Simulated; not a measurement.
Consider a 16-atom supercell of GaSe in the beta-GaS type structure (space group P6_3/mmc, No. 194; a = 3.754 Å, c = 16.118 Å; layered, stacked along the Cartesian z axis) at its relaxed geometry.

Calculations: plane-wave PAW DFT at the r2SCAN+rVV10 level (unnamed code 500 eV), no SOC.

Base values:

| Quantity | Result |
|---|---|
| Pressure | 0.0 GPa |

Modification: a neutral H interstitial (started 2.73 Å from the nearest host atom), atoms relaxed at fixed cell, starting from a slightly rattled geometry.

Task: Estimate the effect on the pressure.

Result: The pressure goes from zero to 0.2 GPa.

Task: What does the calculation give for the largest displacement of a host atom from its site in the perfect cell after the change?

Result: The largest displacement of a host atom from its site in the perfect cell comes out as 0.04 Å.

The magnetic state is the one reached from the starting moments; the real material's order can differ, and small cells can't hold many antiferromagnetic ones. The cell is small, so the values are those of an ordered compound at a high defect concentration; dilute-limit values will differ. The defect cell is spin-polarised and ends with 1.0 μB.
